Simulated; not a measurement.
Consider this model of molten Si22O39F10. The frame is taken from the liquid, at a set temperature of 3100 K (mean kinetic temperature of the stretch 3011 K), run with the CHGNet potential and a short-range wall. O and F atoms were pushed apart under 1.9 Å during the dynamics, to hinder bonds among them. The volume is set by the preparation, not predicted. It is a model cell: composition and starting density were chosen by hand, and all elements were melted together. The stretch lasted under a few ps.

```xyz
71
Lattice="10.3411 0.0000 0.0000 0.0000 10.3411 0.0000 0.0000 0.0000 10.3411" Properties=species:S:1:pos:R:3 pbc="T T T"
Si    10.0782     4.3341     0.5674
Si     1.5811     2.0911     4.3879
Si     5.8554     0.1970     1.3922
Si     2.9007     8.0684     1.5172
Si     3.7006     4.9812     1.2969
Si     7.1504     2.2991     3.4539
Si     3.4596    10.0493     3.5499
Si     9.7537     2.0836     6.7827
Si     6.5541    10.1100     8.5868
Si     3.5130     6.7120     6.9642
Si     0.1920     5.0781     8.0970
Si     9.6172     7.9372     7.6946
Si     2.1970     9.4294     7.7604
Si     9.9221     6.5203     4.8261
Si     5.9625     7.2306     8.1824
Si     1.4544     2.7181     1.2750
Si     7.2984     5.4835     5.9697
Si     3.5041     0.3321    10.3130
Si     0.0557     7.1352     1.7563
Si     2.3899     4.7396     5.9506
Si     8.8481     0.3146     7.7790
Si     5.6755     3.8554     3.9042
O      4.5378     6.2194     7.8901
O      9.9113     6.4361     8.5060
O      8.2321     6.1135     4.6766
O      3.0205     8.3931     3.0542
O      3.1561     6.5100     1.3675
O      5.1966     0.8321    10.3146
O      9.9699     7.4598     3.2472
O      5.8708     2.4302     4.4548
O      7.9769     0.7740     8.9866
O      4.2552     0.2992     2.1143
O      2.3271     1.1703     0.6846
O     10.2540     2.7475     0.5456
O      0.1517     1.8539     5.3580
O      0.3504     9.0046     8.4704
O      9.6659     7.4849     6.1841
O      0.0646     0.6929     7.6943
O      1.3008     8.0837     1.3553
O      3.6507     8.9728     0.3673
O      0.1353     5.4740     1.5635
O      5.5226     8.8470     8.5334
O      2.2098     7.7782     7.5167
O      1.7989     5.0983     7.4036
O      2.4535     3.9760     1.3592
O      8.1282     9.0797     7.7954
O      9.9008     3.5067     7.5219
O      6.5388     1.4718     2.0405
O      4.6488     4.5469     2.7066
O      1.3305     2.4096     2.9567
O      3.5556     5.8224     5.6150
O      0.4829     4.6725     9.6368
O      2.4539     0.7572     3.7594
O      7.4696     3.7521     3.1524
O      6.8091     9.4217     1.4717
O      3.2402    10.2082     8.6821
O      5.7758     5.0627     5.2037
O      0.7440     5.7048     5.3883
O      6.8680     6.7461     6.8010
O      8.3545     1.4593     6.7413
O      2.6620     3.0985     5.1842
F      4.1367     7.8308     5.9377
F      9.3492     8.0562     0.6814
F      8.3345     4.7763     0.2805
F      5.6421     0.8257     7.5282
F      2.4058    10.1334     6.3928
F      8.0861     4.0232     5.5596
F      4.3080     9.8765     4.9225
F      4.5545     4.8248    10.3271
F      6.8958     6.7115     9.2943
F      8.4375     1.3894     3.9136
```

All values below come from PBE, scalar-relativistic without spin-orbit coupling (plane waves to 420 eV, PAW). Sampling: the zone centre alone; Fermi-Dirac width 0.1 eV; no spin polarisation.

Task: What static pressure (without the ions' kinetic part) does the frame have on this sampling and cutoff?

Result: 0.37 GPa

Task: Give the forces on the atoms.

Result: 
| atom | Fx | Fy | Fz |
|---|---|---|---|
| Si1 | -8.39 | 2.72 | -0.49 |
| Si2 | 0.17 | -3.01 | 4.79 |
| Si3 | -3.06 | 3.30 | 1.72 |
| Si4 | -0.53 | 0.81 | -1.44 |
| Si5 | 1.92 | 0.96 | 2.96 |
| Si6 | 2.56 | -8.87 | -3.93 |
| Si7 | 5.95 | -5.95 | -2.47 |
| Si8 | 5.18 | 1.88 | -1.33 |
| Si9 | -1.18 | 4.10 | 0.14 |
| Si10 | -5.53 | 7.69 | -4.93 |
| Si11 | 2.31 | -5.17 | -0.05 |
| Si12 | 2.21 | 0.96 | 1.97 |
| Si13 | -2.82 | -2.65 | 1.45 |
| Si14 | -5.91 | 3.70 | -3.22 |
| Si15 | -1.52 | -0.61 | -1.88 |
| Si16 | 2.08 | -5.67 | 2.08 |
| Si17 | -0.86 | -2.06 | -8.14 |
| Si18 | 1.96 | -2.98 | 0.41 |
| Si19 | -1.81 | 2.72 | -2.59 |
| Si20 | -2.61 | -1.59 | -4.20 |
| Si21 | 0.93 | -2.63 | 0.76 |
| Si22 | -0.01 | 9.28 | -1.20 |
| O23 | 6.85 | -0.42 | 6.39 |
| O24 | -2.73 | 3.64 | -1.70 |
| O25 | 2.17 | 0.60 | 1.46 |
| O26 | 1.63 | 3.78 | 3.07 |
| O27 | 1.70 | -3.33 | -0.47 |
| O28 | -1.54 | -0.96 | -2.45 |
| O29 | 0.24 | -1.90 | 4.33 |
| O30 | -1.42 | -3.11 | 1.69 |
| O31 | -4.49 | -1.03 | 3.12 |
| O32 | 0.36 | -1.06 | 2.25 |
| O33 | -2.01 | 3.42 | -0.15 |
| O34 | 2.53 | -1.31 | 2.86 |
| O35 | 3.31 | 1.08 | -1.93 |
| O36 | 0.23 | -1.75 | -1.61 |
| O37 | 0.25 | 1.38 | -0.75 |
| O38 | -0.07 | 3.52 | -0.94 |
| O39 | -0.75 | -0.46 | -0.92 |
| O40 | -1.12 | 0.31 | 0.58 |
| O41 | 0.49 | 1.80 | 2.17 |
| O42 | 1.41 | -2.86 | -0.68 |
| O43 | 2.55 | -1.39 | -0.21 |
| O44 | -0.03 | -0.88 | 1.82 |
| O45 | -0.82 | -0.77 | -1.19 |
| O46 | 1.41 | -0.66 | -0.94 |
| O47 | 0.86 | 3.07 | 0.51 |
| O48 | 1.82 | 3.82 | 3.25 |
| O49 | 0.04 | -0.76 | 0.09 |
| O50 | -3.14 | 3.96 | -7.84 |
| O51 | -3.16 | -4.14 | -0.29 |
| O52 | 3.11 | 0.48 | -4.23 |
| O53 | -5.08 | 3.90 | 3.76 |
| O54 | -2.03 | 3.87 | -0.31 |
| O55 | 2.34 | -4.74 | -1.10 |
| O56 | -1.11 | 1.44 | 1.15 |
| O57 | 1.82 | -1.90 | -0.89 |
| O58 | 3.83 | -3.76 | -0.33 |
| O59 | -0.73 | 1.61 | 3.28 |
| O60 | -3.70 | -0.88 | -1.71 |
| O61 | -1.22 | 3.31 | 1.64 |
| F62 | 0.93 | 1.00 | 1.59 |
| F63 | 1.01 | -2.66 | 1.75 |
| F64 | 3.43 | -1.52 | 0.50 |
| F65 | 2.25 | -2.02 | 1.76 |
| F66 | -0.95 | 0.55 | -0.90 |
| F67 | -0.50 | 0.11 | 3.17 |
| F68 | 0.23 | 0.60 | -1.94 |
| F69 | 0.11 | -0.37 | -0.14 |
| F70 | 0.20 | -0.37 | 1.21 |
| F71 | -1.58 | 0.85 | -0.21 |
(forces in eV/Å)
